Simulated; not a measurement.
Consider GaN in the zinc blende structure (space group F-43m, No. 216; a = 4.549 Å). Axes: x, y, z lie along the cube axes.

Computed with PBE, scalar-relativistic without spin-orbit coupling, earlier PAW set.

Base values:

Pressure: 0.01 GPa
Shortest interatomic distance: 197.0 pm
Valence-band top at Γ: 0.00, 0.00, 0.00 eV

Modification: uniaxial strain ε_xx = +1.91 %, all other strain components held at zero; the atoms relax in the strained cell.

### Question
What does the calculation give for the pressure, energy relative to the base, shortest interatomic distance and valence-band top at Γ after the change?

### Answer
The pressure (mean of the normal stresses, compression positive) shrinks by 3.14 GPa, from 0.01 GPa to -3.13 GPa; the energy grows by 3.3 meV/atom; the shortest interatomic distance goes up by 1.26 pm, from 197.0 pm to 198.2 pm; the valence-band top at Γ (three highest levels, from the VBM) goes from 0.00, 0.00, 0.00 eV to 0.00, 0.00, -0.09 eV.

The levels and masses belong to the bands next to the band gap. No phonon test of stability was made. This is not the structure that GaN has at room temperature and ambient pressure.
